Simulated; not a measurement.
A run: TiS2 with a change (uniaxial stress, 1 GPa compression along z); r2SCAN+rVV10, without spin-orbit coupling.

Input:

Input:
```yaml
crystal:
  lattice:
    - [3.4099769637, 0, 0]
    - [-1.7049884818, 2.9531266769, 0]
    - [0, 0, 5.7407022187]
  atoms:
    - { symbol: Ti, position: [0, 0, 0] }
    - { symbol: S, position: [0.3333333333, 0.6666666667, 0.2449119476] }
    - { symbol: S, position: [0.6666666667, 0.3333333333, 0.7550880524] }
basis: { ecutwfc: 500, ecutrho_ratio: 4, xc_grid: 4, fft_grid_basis: typed }
kpoints: { mp_grid: { grid: [16, 16, 8] } }
hamiltonian:
  xc: r2scan
  dispersion: rvv10
  pseudopotentials: { kind: paw }
scf: { occupations: { method: fermi_dirac, width: 0.05 } }
relax: { f_tol: 0.005, max_steps: 50, cell: { stress_tol: 0.01, sigma_target: [0, 0, 1, 0, 0, 0] } }
output: { forces: true, stress: true }
checkpoint: { write: state.ck, write_every: 1000 }
```

Output (explanatory and most iteration lines left out):

```
Relaxation: its limit of steps is 50 (relax.max_steps)
Pseudopotential: Ti, paw, valence charge 12
Pseudopotential: S, paw, valence charge 6
Crystal: 3 atoms, lattice volume = 57.809 Å³
Basis set: ecut = 500 eV, 1473 PW (Γ), exchange–correlation on 100×100×180 points (64 copies of the dense FFT grid, shifted against one another)
Bands: 16, of which v1, the nominal top of the filled ones, is band 12 counted from 1 (11 counted from 0)
Symmetry: 12 space group operations
Space group: P-3m1 (ITA 164), of the structure as read, at distance tolerance 3.9e-5 Å
k-points: 213 of 2048
Functional: x = r2scan, c = r2scan + rvv10(b = 11.95, C = 0.0093); τ floored in thin density (d = 2e-4 eV/Å³)
SCF iter   1: F=—  HF=-4318.696349 eV  |F-HF|=—  |Δ(HF+E_count)|=         —  Δρ=2.15e-2  dr2=4.79e-1  dr2_τ=4.34e-2  ethr=1.77e-3  ⟨swp⟩=5.1  Hψ=18895  notcnv=0
SCF iter   2: F=—  HF=-4319.081434 eV  |F-HF|=—  |Δ(HF+E_count)|=   3.85e-1  Δρ=5.71e-2  dr2=3.85e0  dr2_τ=1.33e-1  ethr=1.77e-3  ⟨swp⟩=3.0  Hψ=8927  notcnv=0  recentre
SCF 1 converged in 10 iterations: F = -4318.680342 eV  dr2 = 5.47e-9
relax step   1: F+E_penalty+E_count = -4318.68034210 eV  Δ(F+E_penalty+E_count) = +0.000e0 eV  max|allowed force component| = 3.853e-4 eV/Å  Δτ_max = 0.0000 Å  P = +0.002 GPa  Ω = 57.809 Å³  (10 SCF iters, dr2 threshold 1.00e-7 eV, accepted)
[... steps on the carried basis left out ...]
relax step   6: F+E_penalty+E_count = -4318.67664901 eV  Δ(F+E_penalty+E_count) = +2.548e-4 eV  max|allowed force component| = 1.577e-4 eV/Å  Δτ_max = 0.0000 Å  P = +0.332 GPa  Ω = 56.722 Å³  stress off target by 5.29e-3 GPa  SCF on the basis re-selected at this cell (its energy is not comparable with the rows above)  (7 SCF iters)
SCF converged after 7 iterations
Free energy (F): -4318.676649 eV
Internal energy: -4318.675432 eV  (E = F + TS)
E sigma→0 (E₀):  -4318.676041 eV
Entropy (-TS):   -0.001217 eV (-0.406 meV/atom)
Fermi energy:    7.908772 eV
--- Forces (eV/Å), atoms counted from 1 ---
  atom   1  Ti     0.00000000     0.00000000     0.00000000
  atom   2  S     -0.00000000    -0.00000000    -0.00015775
  atom   3  S      0.00000000     0.00000000     0.00015775
--- Stress (GPa, compression-positive) ---
        0.000400       0.000000      -0.000000
        0.000000       0.000400       0.000000
       -0.000000       0.000000       0.994712
  P = ⅓ Tr σ = 0.3318 GPa (3.318 kbar)
--- Relaxed structure (5 steps of the walk, 4 accepted, 1 SCFs on fresh bases) ---
  cell:  # Å, volume = 56.7218 Å³
    - [3.414680552297091, -2.890738687749386e-11, 1.585243058532318e-33]
    - [-1.707340276123511, 2.957200104112412, -1.3540614298398908e-32]
    - [2.6687594782695236e-33, -2.478133801250272e-32, 5.617191217752031]
  atoms:
    - { symbol: Ti, position: [2.5917931762075604e-35, -4.710090546231853e-35, 3.2944368572595385e-83] }
    - { symbol: S, position: [0.33333333333333326, 0.6666666666666665, 0.24926863645169192] }
    - { symbol: S, position: [0.6666666666666665, 0.33333333333333326, 0.7507313635483078] }
```

Load acts through the strain it causes; cell and atoms are relaxed under it. sigma_target is in GPa, compression positive, in the order xx, yy, zz, yz, xz, xy. Beyond what the load breaks, stability against distortions was not tested. The final runs are not spin-polarised. The cell was made from TiS$_{2}$ in the CdI2 type structure (space group P-3m1, No. 164; layered, stacked along the Cartesian z axis) by this change: uniaxial stress, 1 GPa compression along z.
